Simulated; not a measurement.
Partial pair distribution functions of a relaxed model of amorphous Si₂₄O₂₄C₁₂N₁₂, broadened by 0.06 Å; density 2.35 g/cm³. Computed with PBE, scalar-relativistic without spin-orbit coupling (plane waves to 420 eV, PAW). In the spin-polarised cell the level spacing at the Fermi energy can part levels of unlike spin.

A CHGNet melt-quench gave the starting glass, which DFT then relaxed. O and N atoms were pushed apart under 1.9 Å during the dynamics, to hinder bonds among them. The hot cell started wider than the set density and was brought back towards it in steps. It is the lowest in DFT energy of 2 quenches. It is a model cell: composition and starting density were chosen by hand, and all elements were melted together. No dispersion term was used. Its density started from a set value of 2.35 and ended at 2.35 g/cm³. The simulated quench (nominally 470 K/ps over its main leg) is rapid and tends to freeze in more defects than a deposited or slowly cooled glass has. Values belong to this one cell and scatter from quench to quench. The volume was held where the preparation left it, at a PBE pressure of 0.6 GPa. Stress components on the final sampling reach 1.8 GPa.

```tsv
r (Å)	g Si-O	g Si-N	g Si-Si	g O-O
1.40	0.01	0.00	0.00	0.00
1.50	1.19	0.04	0.00	0.00
1.60	9.45	1.78	0.00	0.00
1.70	7.86	10.73	0.00	0.00
1.80	2.50	10.22	0.00	0.00
1.90	0.92	1.62	0.00	0.00
2.00	0.12	0.06	0.00	0.00
2.10	0.00	0.00	0.00	0.00
2.20	0.00	0.00	0.10	0.01
2.30	0.00	0.00	0.65	0.33
2.40	0.00	0.12	0.87	0.88
2.50	0.01	0.27	1.18	1.92
2.60	0.14	0.11	1.21	3.56
2.70	0.37	0.46	0.73	3.40
2.80	0.56	0.19	1.12	1.37
2.90	0.32	0.06	2.17	0.90
3.00	0.29	0.35	2.30	0.71
3.10	0.71	0.41	1.74	0.80
3.20	1.05	0.70	2.38	0.76
3.30	1.11	0.56	1.71	0.64
3.40	0.92	0.71	0.76	0.67
3.50	1.06	1.23	0.45	0.97
3.60	1.18	1.61	0.21	0.97
3.70	1.10	1.70	0.71	0.67
3.80	1.49	1.66	0.59	0.57
3.90	1.70	1.24	0.52	0.74
4.00	1.64	1.25	0.46	0.48
4.10	1.35	1.78	0.71	0.44
4.20	1.13	1.16	0.58	0.90
4.30	1.24	1.09	0.69	1.01
4.40	1.34	1.36	0.92	0.93
4.50	1.13	0.88	0.86	0.76
4.60	0.85	0.61	0.96	0.75
4.70	0.88	0.45	1.21	0.98
4.80	0.82	0.48	1.10	1.23
4.90	0.57	0.79	1.01	1.23
```

Within 2.06 Å each Si has 1.92 O neighbours on average.
